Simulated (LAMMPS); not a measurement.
MD of CeO2 (fluorite) with 16 % of Ce sites Yb at zero pressure over temperature, 748 atoms (Ce216Yb40O492, with one O vacancy for every two Yb); each row names its start.

Method: classical MD, Buckingham potential of Lewis and Catlow, J. Phys. C 18, 1149 (1985), first set, used with rigid ions (no shells), PPPM sums, short-range terms cut at 10 Å, modified for these runs by an r^-4 repulsive force inside the short-range force's maximum (LAMMPS).

```csv
"T (K), start",state,volume,enthalpy,"first peak of g(r), Ce-O",coordination number of Ce by O,D(O)
"1200, crystal","crystal in place, with slow hops of O within 100 ps",14.151 ± 0.003 Å³/atom,-32.9696 ± 0.0002 eV/atom,"2.26 Å, height 5.2",7.71 (counted to 3.50 Å),(9 ± 1) × 10^-7 cm²/s
"1500, crystal",superionic: O diffuses in a host lattice that stays in place,14.265 ± 0.003 Å³/atom,-32.8881 ± 0.0008 eV/atom,"2.26 Å, height 4.9",7.73 (counted to 3.54 Å),(2.20 ± 0.04) × 10^-6 cm²/s
"2000, crystal",superionic: O diffuses in a host lattice that stays in place,14.465 ± 0.003 Å³/atom,-32.748 ± 0.001 eV/atom,"2.24 Å, height 4.4",7.73 (counted to 3.54 Å),(4.7 ± 0.1) × 10^-6 cm²/s
"2500, crystal",superionic: O diffuses in a host lattice that stays in place,14.659 ± 0.001 Å³/atom,-32.6098 ± 0.0009 eV/atom,"2.20 Å, height 4.0",-,(7.0 ± 0.6) × 10^-6 cm²/s
```

Caution: the potential ionic pair potential lewis1985a is fitted to static crystal properties with a polarisable anion, which is rigid here.

Caution: the random arrangement on this lattice is imposed, and need not be a phase that exists in equilibrium.

Caution (rows 1500, crystal; 2000, crystal; 2500, crystal): a run this short can hold a crystal over, or a liquid under, the potential's own melting point, which these runs don't give.

Estimate the activation energy of O diffusion in the solid. About 0.38 eV from the slope of ln D against 1/T over 1500 to 2500 K, where the host lattice stays in place.

States go by the mean squared displacement: a species diffuses where it passes 1.5 Å², still rises and gives D over 1e-6 cm²/s; a crystal has left its structure where atoms lie 0.35 Å off their sites on average or a cubic box changes its shape by 3 %, or the axial ratios of another lie 8 % off the starting cell's, which the potential's own relaxation can also do.

Errors of D are the spread over four groups of atoms in one short run; a floor of about 5 %, a picked value, is safer.

The ± values are statistical; the model's systematic error is not in them. Nor is the scatter between random arrangements: each row has its own, and their relaxed static energies run from -33.279 to -33.264 eV/atom, a spread well beyond the ± of the enthalpies.
